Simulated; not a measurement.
Competing configurations of interstitial B in hcp Ru, charge 0, each relaxed. Neighbours of the defect centre in Å:

A. started at void with 6Ru nearest: Ru 2.02, Ru 2.02, Ru 2.02, Ru 2.02, Ru 2.03, Ru 2.03
B. started at void with 4Ru nearest: Ru 1.88, Ru 1.89, Ru 1.89, Ru 2.10, Ru 2.18

Level of theory: PBE, PAW (plane waves to 420 eV). Set-up: 48-site cell; 4×4×4 shifted k-points; energies good to tenths of an eV; the relaxation kept the symmetry of the starting site; flagged in the runs: for some of the defects a host that isn't quite at rest in this cell.

A is the lowest of those found; B lies 1.89 eV above it.
